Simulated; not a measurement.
System: antifluorite Na2O. Method: PBE0-D3(BJ) (PAW).

Settings: plane-wave cutoff 460 eV, 8×8×8 k mesh, Fermi–Dirac smearing 0.01 eV, scalar-relativistic PAW data made under PBE.

The direct gap at Γ against volume; x = 100 ln(V/13.110 Å³). One gap is withheld.

```
V (Å³/atom)      x  gap (eV)
-----------  -----  --------
12.454       -5.13     4.735
12.847       -2.03     4.573
13.110        0.00     4.470
13.437        2.46     4.347
13.765        4.88         ?
```

### Question
Fit a straight line to the rows shown, give the volume deformation potential and predict the withheld gap.

### Answer
Means of the 4 rows: x̄ = -1.175, ȳ = 4.5312 eV. Σ(x − x̄)(y − ȳ) = -1.5832 and Σ(x − x̄)² = 30.967, so the slope is -0.0511 eV per unit of x, and dE_g/d ln V = -5.1 eV. At x = 4.88: 4.5312 + (-0.0511) × (4.88 − (-1.175)) = 4.222 eV. The run gives 4.230 eV, 0.008 eV above the line, as the curve bends the same way over all rows.
